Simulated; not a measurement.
Subject: the formation energy of TiS2 (CdI2 type, P-3m1) from the elements. Reaction: 2 S (Fddd) + Ti (hcp) → TiS2 (CdI2 type). The sign is products less reactants. The value is per atom of the solid.

TiS2 (CdI2 type, P-3m1), 3 atoms in the cell; metallic (partly filled levels) with PBE; spin state with PBE: run without spin. Conventional cell: a = b = 3.3591 Å, c = 5.5177 Å, α = β = 90.00°, γ = 120.00°.

Setting: static, neutral cells (PAW) whose structures rest at the PBE+D3(BJ) level. The program runs with its default PAW set. Other levels take these structures. HSE06 runs on coarser k-point meshes, mended by the PBE difference between the two meshes. Some cells are metallic or hold partly filled levels, where a hybrid on a coarse mesh is less sure. The lattices are those relaxed with PBE+D3(BJ), so at other levels the solids can be strained, which adds to the spread. Larger cells are relaxed from a start prepared with the learned potential CHGNet, on a coarser mesh till forces fall under 0.03 eV/Å, which some starts already meet. A dispersion term (D3(BJ), or D4 for r2SCAN) was computed beside these levels and is taken off wherever the name lacks it. The PAW files were made for PBE and serve at the other functionals too. Space groups of crystals are read within 0.01 Å. The state moves with the level: TiS2 (CdI2 type) is free of partly filled levels with HSE06 but metallic or partly filled with PBE.

Measured enthalpy at 298 K, from tabulated formation enthalpies: -1.41 eV/atom (as tabulated in Zhang and co-workers, 2018, doi:10.1038/s41524-018-0065-z). It holds thermal and zero-point parts that the computed values lack, which would shift all levels alike, taken here as about 0.04 eV/atom at most.

Q: How far does each level (PBE, LDA, PBEsol, RPBE, r2SCAN, HSE06) fall from the measured value, and which comes closest?

A: 
```csv
Method,computed (eV/atom),computed less measured
LDA,-1.41,0.00
PBEsol,-1.36,0.05
HSE06,-1.47,-0.06
r2SCAN,-1.49,-0.08
PBE,-1.31,0.10
RPBE,-1.25,0.16
```

LDA comes closest as the numbers stand, but a common shift within 0.04 eV/atom could hand that to PBEsol or HSE06; RPBE misses by 0.16 eV/atom.
